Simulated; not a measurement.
Checking a run of the unnamed code on a (110) slab of Y (cut from a parent of space group no. 194; 6 atoms in the cell). The aim is a self-consistent single point with DFT, LDA (PW92), plane waves, PAW files made with PBE.

Cell that was meant: a = 5.8792 Å, b = 6.3091 Å, c = 17.6426 Å, α = 90.00°, β = 90.00°, γ = 90.00°.

Part of the input:

Unnamed-code input:
```yaml
  xc: lda
  pseudopotentials: { paw: { folder: ./paw }, kind: paw }
scf:
  occupations: { method: gaussian, width: 1.0 }
output:
  forces: true
  eigenvalues: true
```

Output (repeated stretches shortened):

```
WARN basis.ecutwfc = 420 eV, the default
WARN dft: RAYON_NUM_THREADS=1 ignored (pool sized by the plan → 1); use --threads N
   [... lines left out ...]
Space group: P1 (ITA 1), of the structure as read, at distance tolerance 8.7e-5 Å
k-points: 16 of 30 (time reversal used)
PAW frozen core: Y, regenerated for the run's functional, and the local potential with it
Initial density: superposition of atomic densities (neutral atoms: chi_scale 0, normalization atom)
Initial wavefunctions: pseudopotential atomic-orbital guess
Eigensolver: davidson
Functional: x = slater, c = lda
SCF iter   1: F=—  HF=-22474.340116 eV  |F-HF|=—  |Δ(HF+E_count)|=         —  Δρ=1.71e-2  dr2=2.09e1  ethr=3.10e-3  ⟨swp⟩=7.0  Hψ=3954  notcnv=0
all-band conjugate gradients solve this SCF's bands
preconditioner: auto → LDOS
SCF iter   2: F=—  HF=-22471.194368 eV  |F-HF|=—  |Δ(HF+E_count)|=    3.15e0  Δρ=1.08e-2  dr2=5.24e0  ethr=3.10e-3  ⟨swp⟩=3.0  Hψ=2044  notcnv=0
   [... lines left out ...]
SCF iter   7: F=—  HF=-22470.549513 eV  |F-HF|=—  |Δ(HF+E_count)|=   8.23e-6  Δρ=3.51e-5  dr2=1.39e-5  ethr=1.96e-7  ⟨swp⟩=2.4  Hψ=1537  notcnv=0
SCF iter   8: F=—  HF=-22470.549361 eV  |F-HF|=—  |Δ(HF+E_count)|=   1.52e-4  Δρ=7.19e-6  dr2=1.08e-6  ethr=2.11e-8  ⟨swp⟩=2.4  Hψ=1593  notcnv=0
SCF iter   9: F=-22470.549362 eV  HF=-22470.549362 eV  |F-HF|=4.66e-9  |Δ(HF+E_count)|=   2.01e-7  Δρ=2.07e-6  dr2=6.42e-8  ethr=1.52e-10  ⟨swp⟩=14.7  Hψ=4114  notcnv=0
SCF 1 converged in 9 iterations: F = -22470.549362 eV  dr2 = 6.42e-8
Free energy (F): -22470.549362 eV
Internal energy: -22464.955553 eV  (E = F + TS)
E sigma→0 (E₀):  -22467.752458 eV
Entropy (-TS):   -5.593808 eV (-932.301 meV/atom)
Fermi energy:    0.523392 eV
--- Forces (eV/Å), atoms counted from 1 ---
  atom   1  Y      0.19439512    -0.02039952     0.49393879
  atom   2  Y     -0.15110004     0.11125731     0.40726595
  atom   3  Y     -0.05592430    -0.33832112     0.18864472
  atom   4  Y     -0.19599365     0.30072975     0.04694662
  atom   5  Y     -0.03938599    -0.10593974    -0.66348845
  atom   6  Y      0.24800477     0.05266817    -0.47328713
--- Stress (GPa, compression-positive) ---
       -1.695192      -0.000505       0.070665
       -0.000505      -1.725547      -0.057244
        0.070665      -0.057244      -0.881583
  P = ⅓ Tr σ = -1.4341 GPa (-14.341 kbar)
  The stress holds the Pulay correction. Without it, at fixed plane waves, as pw.x and ABINIT print it: P = -1.4351 GPa
```

Can these results be used? Check the input.

The run is not sound. The fault is a smearing width that is far too large. A width of many tenths of an electronvolt moves electrons far across the Fermi level or the gap, and the free energy and its derivatives carry a large smearing term. To fix it, use a width small against the gap or band features. The run converged in 9 iterations without an error; against the sound input the free energy goes down by 466 meV/atom and the largest force goes from 0.849 to 0.673 eV/Å.

The sound input it was made from differs as follows (other fixes are possible):
```diff
-  occupations: { method: gaussian, width: 1.0 }
+  occupations: { method: gaussian, width: 0.272 }
```

With that input, the run converged in 11 iterations: free energy E − TS (on the zero of these files) -22467.7540 eV; Fermi level (on the code's own zero) 0.70 eV; pressure averaged over the cell with its vacuum -1.93 GPa; largest force (vector length) 0.849 eV/Å (DFT, LDA (PW92), plane waves, PAW files made with PBE).

On the sound input: the starting cell comes from a database of computed structures (which also holds hypothetical and non-ambient phases and stackings), without a prior relaxation at this level. The slab is cut from that crystal, and its faces are unrelaxed. Its atoms were displaced at random.
